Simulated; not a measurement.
Cell and atoms of molten IGZO (In₉Ga₉Zn₉O₃₆): The frame is taken from the liquid, at a set temperature of 2300 K (mean kinetic temperature of the stretch 2379 K), run with the CHGNet potential and a short-range wall. O atoms were pushed apart under 1.9 Å during the dynamics, to hinder bonds among them. The volume is set by the preparation, not predicted. It is a model cell: composition and starting density were chosen by hand, and all elements were melted together. Levels lie close to the Fermi energy in this frame, and no moments were tried. The stretch lasted under a few ps.

```
GaInZnO4
1.0
    9.26442     0.00000     0.00000
    0.00000     9.26442     0.00000
    0.00000     0.00000     9.26442
In Ga Zn O
9 9 9 36
Direct
  0.63965   0.11644   0.14428
  0.86092   0.64081   0.77678
  0.81227   0.36073   0.38012
  0.11215   0.53677   0.48568
  0.00446   0.46811   0.03955
  0.39085   0.85353   0.55870
  0.99535   0.94329   0.89733
  0.88988   0.83191   0.22763
  0.33155   0.19223   0.48385
  0.25862   0.31695   0.22540
  0.53874   0.84014   0.04962
  0.53297   0.62920   0.83392
  0.27479   0.95792   0.11860
  0.82686   0.29508   0.82177
  0.03829   0.14504   0.67215
  0.00641   0.14215   0.26212
  0.74879   0.90916   0.62634
  0.72042   0.65399   0.46029
  0.47929   0.49906   0.51838
  0.62267   0.18182   0.63369
  0.24338   0.33807   0.81299
  0.66799   0.40816   0.09332
  0.48973   0.31533   0.86830
  0.10540   0.85773   0.52914
  0.20679   0.63214   0.82974
  0.40580   0.03108   0.85721
  0.27758   0.65360   0.21105
  0.53253   0.62908   0.03498
  0.42854   0.18793   0.71854
  0.48033   0.82339   0.83362
  0.08182   0.68757   0.65893
  0.89731   0.54680   0.49355
  0.03859   0.01733   0.11525
  0.20669   0.38033   0.01759
  0.70666   0.89169   0.09647
  0.22165   0.94554   0.92061
  0.01393   0.33276   0.29952
  0.96096   0.96749   0.59943
  0.27355   0.69195   0.01955
  0.99685   0.71074   0.96601
  0.29951   0.42437   0.37804
  0.67538   0.45143   0.84906
  0.37500   0.51221   0.77415
  0.24414   0.12296   0.28999
  0.30421   0.66695   0.48790
  0.52878   0.27820   0.46494
  0.15987   0.30257   0.63409
  0.82308   0.15138   0.30551
  0.23808   0.02374   0.57808
  0.65212   0.17779   0.91436
  0.80026   0.82114   0.43700
  0.08499   0.72752   0.29876
  0.98206   0.16785   0.86145
  0.62643   0.64740   0.64006
  0.83317   0.52236   0.17269
  0.40026   0.83932   0.25033
  0.45900   0.03282   0.06797
  0.99484   0.46813   0.80509
  0.51304   0.29547   0.08210
  0.56445   0.98788   0.58421
  0.79909   0.86022   0.81124
  0.57695   0.57460   0.37000
  0.84004   0.25581   0.59467
```

Calculation: PBE, scalar-relativistic without spin-orbit coupling (plane waves to 420 eV, PAW). Sampling: the zone centre alone; Fermi-Dirac width 0.1 eV; no spin polarisation. One k-point is coarse where levels lie close to the Fermi energy, as here: forces can move by some tenths of an eV/Å on a denser mesh.

**Question.** What static pressure (without the ions' kinetic part) does the frame have on this sampling and cutoff?

**Answer.** 6.51 GPa

**Question.** What forces act on the atoms?

**Answer.** 
| atom | Fx | Fy | Fz |
|---|---|---|---|
| In1 | 2.25 | 0.26 | 0.53 |
| In2 | 0.35 | 0.10 | -0.56 |
| In3 | -1.65 | 1.68 | 1.57 |
| In4 | 1.13 | -0.11 | -0.20 |
| In5 | -0.19 | 1.68 | 0.51 |
| In6 | 1.44 | -0.80 | -0.03 |
| In7 | 0.10 | -1.60 | 0.86 |
| In8 | 0.85 | -1.28 | -1.09 |
| In9 | 0.34 | 1.44 | 1.90 |
| Ga10 | -0.08 | 0.38 | -3.50 |
| Ga11 | -3.83 | -3.86 | -0.41 |
| Ga12 | -0.06 | -0.65 | -0.57 |
| Ga13 | -0.83 | -0.65 | 1.65 |
| Ga14 | -1.42 | 0.63 | -1.14 |
| Ga15 | -0.41 | 0.60 | -2.88 |
| Ga16 | 2.49 | -0.61 | -0.62 |
| Ga17 | 0.45 | 0.51 | -1.29 |
| Ga18 | 0.67 | -1.63 | 0.14 |
| Zn19 | -1.87 | -1.00 | 0.98 |
| Zn20 | 0.84 | 0.89 | -0.84 |
| Zn21 | -0.69 | 0.28 | 0.25 |
| Zn22 | 1.02 | 3.86 | 0.10 |
| Zn23 | 1.52 | 0.83 | 0.96 |
| Zn24 | 0.31 | -1.82 | -1.23 |
| Zn25 | -0.65 | 1.17 | 0.02 |
| Zn26 | -0.01 | -0.38 | -1.22 |
| Zn27 | 0.41 | 1.00 | 2.06 |
| O28 | 0.40 | 0.30 | 0.39 |
| O29 | -1.15 | 0.24 | 1.29 |
| O30 | -0.05 | 1.01 | 0.02 |
| O31 | 0.07 | 0.45 | 1.11 |
| O32 | -2.46 | -0.74 | 0.03 |
| O33 | -0.31 | -1.16 | 1.21 |
| O34 | 0.39 | -1.07 | 1.97 |
| O35 | 4.70 | 1.81 | 2.18 |
| O36 | -0.04 | 0.88 | -0.27 |
| O37 | 3.64 | 0.83 | -1.03 |
| O38 | -1.59 | 2.53 | 1.38 |
| O39 | 0.08 | -0.27 | -0.95 |
| O40 | -0.31 | 0.08 | 0.41 |
| O41 | -0.76 | 0.56 | 0.16 |
| O42 | 1.26 | 0.11 | 0.32 |
| O43 | 0.30 | -0.58 | -0.69 |
| O44 | -1.10 | 0.05 | -1.97 |
| O45 | 1.01 | 0.16 | 0.23 |
| O46 | 1.80 | 0.93 | -0.03 |
| O47 | -0.23 | -0.39 | -1.54 |
| O48 | -4.10 | -1.88 | -0.77 |
| O49 | -0.90 | -1.90 | 0.62 |
| O50 | 3.40 | -0.55 | -1.85 |
| O51 | 0.15 | 2.38 | 0.00 |
| O52 | -0.32 | 0.30 | 0.74 |
| O53 | -0.15 | 0.22 | 0.33 |
| O54 | 0.49 | 0.66 | 1.25 |
| O55 | -1.20 | -1.22 | -0.41 |
| O56 | -1.04 | 0.12 | -1.08 |
| O57 | -2.02 | -0.92 | -1.25 |
| O58 | -1.05 | -2.16 | 1.38 |
| O59 | -2.70 | 1.05 | 2.14 |
| O60 | 1.63 | -1.12 | -0.40 |
| O61 | -0.35 | -0.34 | -0.31 |
| O62 | 0.88 | -0.53 | -2.81 |
| O63 | -0.82 | -0.75 | 2.24 |
(forces in eV/Å)
